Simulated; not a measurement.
The reference is InP in the zinc blende structure (space group F-43m, No. 216).

```
InP
1.0
    0.00000     2.93922     2.93922
    2.93922     0.00000     2.93922
    2.93922     2.93922     0.00000
In P
1 1
Direct
  0.00000   0.00000   0.00000
  0.25000   0.25000   0.25000
```

Cartesian axes are those of the cell as printed.

Level of theory: PBEsol/PAW, no spin-orbit coupling.

Strains are applied to the cell and any free atomic positions relax.

One change was made to it. Results:

```json
[
 {"quantity": "band gap", "base": "0.57 eV", "after": "0.44 eV"},
 {"quantity": "energy relative to the base (free energy F)", "base": "0 meV/atom", "after": "+4.0 meV/atom"}
]
```

Q: Name the change that was made.
A. tensor shear ε_xy = +1.14 %
B. tensor shear ε_xy = +0.57 %
C. tensor shear ε_xy = +0.86 %
D. tensor shear ε_xy = +1.71 %

A: D, tensor shear ε_xy = +1.71 %. For comparison, the band gap in the other runs: tensor shear ε_xy = +0.57 % gives 0.53 eV; tensor shear ε_xy = +1.14 % gives 0.48 eV; tensor shear ε_xy = +0.86 % gives 0.51 eV.

Gaps are Kohn–Sham eigenvalue differences; semilocal functionals usually give less than the measured gap. No phonon test of stability was made.
